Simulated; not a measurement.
Start of a relaxation of a bare Ir wire along [110], 35 atoms a period:

```
CELL_PARAMETERS angstrom
     25.00000     0.00000     0.00000
      0.00000    23.00000     0.00000
      0.00000     0.00000     2.73650
ATOMIC_POSITIONS crystal
  Ir 0.22635 0.41587 0.50000
  Ir 0.22635 0.58413 0.50000
  Ir 0.28108 0.33174 0.00000
  Ir 0.28108 0.50000 0.00000
  Ir 0.28108 0.66826 0.00000
  Ir 0.33581 0.24761 0.50000
  Ir 0.33581 0.41587 0.50000
  Ir 0.33581 0.58413 0.50000
  Ir 0.33581 0.75239 0.50000
  Ir 0.39054 0.33174 0.00000
  Ir 0.39054 0.50000 0.00000
  Ir 0.39054 0.66826 0.00000
  Ir 0.44527 0.24761 0.50000
  Ir 0.44527 0.41587 0.50000
  Ir 0.44527 0.58413 0.50000
  Ir 0.44527 0.75239 0.50000
  Ir 0.50000 0.33174 0.00000
  Ir 0.50000 0.50000 0.00000
  Ir 0.50000 0.66826 0.00000
  Ir 0.55473 0.24761 0.50000
  Ir 0.55473 0.41587 0.50000
  Ir 0.55473 0.58413 0.50000
  Ir 0.55473 0.75239 0.50000
  Ir 0.60946 0.33174 0.00000
  Ir 0.60946 0.50000 0.00000
  Ir 0.60946 0.66826 0.00000
  Ir 0.66419 0.24761 0.50000
  Ir 0.66419 0.41587 0.50000
  Ir 0.66419 0.58413 0.50000
  Ir 0.66419 0.75239 0.50000
  Ir 0.71892 0.33174 0.00000
  Ir 0.71892 0.50000 0.00000
  Ir 0.71892 0.66826 0.00000
  Ir 0.77365 0.41587 0.50000
  Ir 0.77365 0.58413 0.50000
```

Computed with PBE (plane waves to 420 eV, PAW). Mesh 1×1×22. No spin polarisation, so a magnetic state wasn't tested. One-dimensional cell, images about 11 Å apart. An idealised model, cut from the bulk lattice. Values not marked SOC lack spin–orbit coupling. Fermi–Dirac width 0.05 eV. Atoms and the period are free.

Q: What does it relax into, and how much energy is released?

A: The free energy falls by 1.700 eV a period.

```
CELL_PARAMETERS angstrom
     25.00000     0.00000     0.00000
      0.00000    23.00000     0.00000
      0.00000     0.00000     2.69569
ATOMIC_POSITIONS crystal
  Ir 0.23274 0.41296 0.50000
  Ir 0.23274 0.58704 0.50000
  Ir 0.28367 0.33133 0.00000
  Ir 0.27741 0.50000 0.00000
  Ir 0.28367 0.66867 0.00000
  Ir 0.33744 0.25232 0.50000
  Ir 0.33713 0.41650 0.50000
  Ir 0.33713 0.58350 0.50000
  Ir 0.33744 0.74768 0.50000
  Ir 0.39254 0.33091 0.00000
  Ir 0.39100 0.50000 0.00000
  Ir 0.39254 0.66909 0.00000
  Ir 0.44660 0.25023 0.50000
  Ir 0.44478 0.41564 0.50000
  Ir 0.44478 0.58436 0.50000
  Ir 0.44660 0.74977 0.50000
  Ir 0.50000 0.33168 0.00000
  Ir 0.50000 0.50000 0.00000
  Ir 0.50000 0.66832 0.00000
  Ir 0.55340 0.25023 0.50000
  Ir 0.55522 0.41564 0.50000
  Ir 0.55522 0.58436 0.50000
  Ir 0.55340 0.74977 0.50000
  Ir 0.60746 0.33091 0.00000
  Ir 0.60900 0.50000 0.00000
  Ir 0.60746 0.66909 0.00000
  Ir 0.66256 0.25232 0.50000
  Ir 0.66287 0.41650 0.50000
  Ir 0.66287 0.58350 0.50000
  Ir 0.66256 0.74768 0.50000
  Ir 0.71633 0.33133 0.00000
  Ir 0.72259 0.50000 0.00000
  Ir 0.71633 0.66867 0.00000
  Ir 0.76726 0.41296 0.50000
  Ir 0.76726 0.58704 0.50000
```
